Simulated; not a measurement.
Consider Lu in the hcp (Mg type) structure (space group P6_3/mmc, No. 194; relaxed with 0.1 eV smearing).

```xyz
2
Lattice="3.5062 0.0000 0.0000 -1.7531 3.0364 0.0000 0.0000 0.0000 5.4820" Properties=species:S:1:pos:R:3 pbc="T T T"
Lu     1.7531     1.0121     4.1115
Lu     0.0000     2.0243     1.3705
```

Cartesian axes are those of the cell as printed.

Computed with an electronic-structure code, PBE, PAW, cutoff 420 eV, scalar-relativistic without spin-orbit coupling.

Now apply this change: uniaxial strain ε_zz = +3.00 %, all other strain components held at zero, atoms relaxed at fixed cell.

Predict the stress tensor and what it implies for the stiffness.

Stress of the strained cell less that of the base (GPa, compression positive):
```
   -0.6     0.0     0.0
    0.0    -0.6     0.0
    0.0     0.0    -2.5
```

Then −Δσ_ii/ε with ε = 0.0300 gives secant stiffness values (nonlinear terms included at this strain): C33 ≈ 82 GPa, C13 ≈ 20 GPa and C23 ≈ 20 GPa.

As a check, the harmonic strain energy −½ V₀ Δσ:ε is 6.7 meV/atom; the computed energy rise is 6.9 meV/atom.

Stability against distortions was not tested.
